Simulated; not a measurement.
Si in the zinc blende type, held in plane at the (001) lattices named and relaxed along the normal. Left out are strains over 5 % and unequal in-plane strains.

Methods: PBE (plane waves to 420 eV, PAW); r2SCAN (plane waves to 500 eV, PAW); PBE with spin-orbit coupling (plane waves to 420 eV, PAW); HSE06 (plane waves to 420 eV, PAW); HSE06 with spin-orbit coupling (plane waves to 420 eV, PAW). Geometries and values that name no level are of the first. Values not marked SOC have no spin–orbit coupling; PBE gaps are too small against experiment. HSE06 ran on meshes of its own (5×5×4, 5×5×3, 4×4×3); its edges and gaps are taken over the mesh and over extra points off it, mostly where PBE has its edges.

```csv
in-plane lattice of,in-plane strain (%),strain along the normal (%)
Si -3 %,-2.970,2.17
Si -1 %,-0.9700,0.70
GaP,0.6700,-0.52
Si +1 %,1.030,withheld
Ge -2 %,3.310,-2.49
```

### Question
Fit y = a + b x to the rows shown by least squares, with x the second column and y the third, and predict the withheld row.

### Answer
The fit gives a = -0.028 and b = -0.742, with a root-mean-square miss of 0.006 on the rows shown. At x = 1.030 it predicts -0.79; the run gives -0.78, a miss of -0.01.
